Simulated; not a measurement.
**ZrSe2, alloy series**

The reference is ZrSe2 in the CdI2 type structure (space group P-3m1, No. 164; a = 3.7351 Å, c = 6.0315 Å).

The other end (x = 1) is ZrO$_{2}$ in the CdI2 type structure (space group P-3m1, No. 164): 14.14 Å³/atom, gap 3.97 eV. This layered form is hypothetical: real ZrO$_{2}$ is monoclinic at ambient conditions.

O replaces a fraction x of Se; each row is one arrangement (x, atoms in the cell, starting space group or random), fully relaxed.

All numbers come from PBE-D3(BJ) (plane waves to 420 eV, PAW, no SOC).

Candidates:
(a) x(O) = 0.5, 3 atoms, P3m1
(b) x(O) = 0.5, 6 atoms, C2/m
(c) x(O) = 0.25, 6 atoms, P3m1

In (b) the relaxation left the CdI2 type: each Se ends with at least four Zr neighbours instead of three.

Before the change:

```
Quantity          Value
--------  -------------
Band gap  under 0.05 eV
```

Order them by band gap, highest first.

(b) x(O) = 0.5, 6 atoms, C2/m (1.14 eV), (a) x(O) = 0.5, 3 atoms, P3m1 (0.54 eV), (c) x(O) = 0.25, 6 atoms, P3m1 (zero)

Each row is one ordered arrangement in a small cell, which overstates ordering effects compared with a random alloy. Relaxations keep the symmetry of their start, so a distortion to a lower symmetry is not found. All runs are without spin polarisation. A zero or small gap at this level can be the functional's error rather than a property of the material.

The program is a quantum-chemistry and plane-wave code.
